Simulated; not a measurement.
Base system: MoTe₂ (space group P6_3/mmc, No. 194; a = 3.4340 Å, c = 13.3294 Å; layered, stacked along the Cartesian z axis). Axes: x lies along a and z along c of the hexagonal cell.

Calculations: PBEsol-D3(BJ) (plane waves to 420 eV, PAW, without spin-orbit coupling).

Before the change:

Band gap: 0.33 eV

It is then changed as follows: uniaxial strain ε_zz = +1.20 %, all other strain components held at zero, atoms relaxed at fixed cell.

Question: What happens to the band gap and largest internal atomic displacement?

Answer: The band gap goes up by 0.11 eV to 0.44 eV; the largest internal atomic displacement amounts to 0.017 Å.

With Te present, leaving out spin-orbit coupling can change the band edges. Stability against distortions was not tested.

The program is a quantum-chemistry and plane-wave code.
